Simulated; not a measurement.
# Pressure series in CsPbCl3

Take CsPbCl$_{3}$ in the cubic perovskite structure (space group Pm-3m, No. 221; a = 5.521 Å) as the base.

Cell and atoms are relaxed at each pressure.

All numbers come from LDA (PAW; 420 eV plane waves; no spin-orbit coupling).

Notes on the quantities. enthalpy: H = E + PV relative to the base's energy.

| case | lattice parameter a | band gap | enthalpy |
|---|---|---|---|
| base | 5.521 Å | 1.53 eV | – |
| pressure −2 GPa | 5.674 Å | 1.89 eV | -0.44 eV/atom |
| pressure −1 GPa | 5.589 Å | 1.70 eV | -0.21 eV/atom |
| pressure 0.3 GPa | 5.503 Å | 1.48 eV | +0.06 eV/atom |
| pressure 0.7 GPa | 5.480 Å | 1.41 eV | +0.15 eV/atom |
| pressure 1.5 GPa | 5.437 Å | 1.29 eV | +0.31 eV/atom |
| pressure 3 GPa | (withheld) | (withheld) | +0.60 eV/atom |
| pressure 5 GPa | 5.294 Å | 0.80 eV | +0.98 eV/atom |
| pressure 7.5 GPa | 5.216 Å | 0.49 eV | +1.43 eV/atom |
| pressure 10 GPa | 5.150 Å | 0.21 eV | +1.87 eV/atom |

Task: What belongs in the blanks?

Result: 
- pressure 3 GPa, lattice parameter a: 5.369 Å
- pressure 3 GPa, band gap: 1.07 eV

With Pb present, leaving out spin-orbit coupling can change the band edges. Load acts through the strain it causes; cell and atoms are relaxed under it. No phonon test of stability was made. Competing high-pressure phases were not computed. Many cubic perovskites are stable only at high temperature; tilts and polar distortions were not tested. This is not the structure that CsPbCl3 has at room temperature and ambient pressure. The zero or small gap of CsPbCl3 under pressure 10 GPa can change with the level of theory.
